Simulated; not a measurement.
# Effective masses and thermopower of Si under load (space group Fd-3m)

Data:

```
Si
1.0
    0.00000     2.73496     2.73496
    2.73496     0.00000     2.73496
    2.73496     2.73496     0.00000
Si
2
Cartesian
  0.00000   0.00000   0.00000
  1.36748   1.36748   1.36748
```

All values below come from PBE with spin-orbit coupling, rigid bands (plane waves, PAW). Condition of this run: hydrostatic pressure of -1.8 GPa (compression positive) (the target of the relaxation). How the cell was made: cell and atoms relaxed with PBEsol, then loaded as said.

```
Item                                                                                                                                                           Result
---------------------------------------------------------------------------------------------------------------------------------------  ----------------------------
band gap                                                                                                                                                      0.59 eV
electron conductivity mass (300 K, dilute)                                                                                                                    0.29 mₑ
hole conductivity mass (300 K, dilute)                                                                                                                        0.36 mₑ
effective density of states N_c (300 K)                                                                                                                   3.0e19 cm⁻³
effective density of states N_v (300 K)                                                                                                                   2.2e19 cm⁻³
density-of-states mass, electrons                                                                                                                             1.14 mₑ
density-of-states mass, holes                                                                                                                                 0.93 mₑ
Seebeck coefficient, n-type 1e19 cm⁻³, 300 K                                                                                                                -311 μV/K
Seebeck coefficient, p-type 1e19 cm⁻³, 300 K                                                                                                                 317 μV/K
best p-type power factor at 300 K for τ = 10 fs (best axis; densities from 1e16 to 1e21 cm⁻³ tried, whether or not they can be reached)  15.9 μW/(cm·K²) at 1e20 cm⁻³
```

Rigid bands; masses and Seebeck coefficients take one relaxation time τ for all states and one kind of carrier; polarons and phonon drag are left out. Geometry: cell and atoms relaxed with PBEsol.
